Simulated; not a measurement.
Consider a (0001) superlattice of 6 layers of GaAs and 6 of AlAs (both in the wurtzite type), in-plane lattice that of GaAs strained by +1 %; the cell holds Ga6As12Al6 (GaAs and AlAs held in this type, which need not be the stable form).

Calculation: PBE (plane waves to 420 eV, PAW). Scalar-relativistic, without spin–orbit coupling; PBE gaps are too small against experiment. Its k-point mesh 9×9×1, Fermi–Dirac width 0.01 eV.

Problem. Predict its period and gap.

Solution. The period is 39.78 Å. The in-plane lattice vector comes out as 4.090 Å and the strain of bulk GaAs held on this lattice, in plane and along the normal is +1.00 %, then -0.33 %. The strain of bulk AlAs held on this lattice, in plane and along the normal comes out as +1.19 %, then -0.52 % and the PBE gap of the superlattice over the mesh and listed points off it is 0.52 eV. The slope of the mean potential energy in GaAs is -0.4 MV/cm × e and the slope of the mean potential energy in AlAs is +0.4 MV/cm × e.
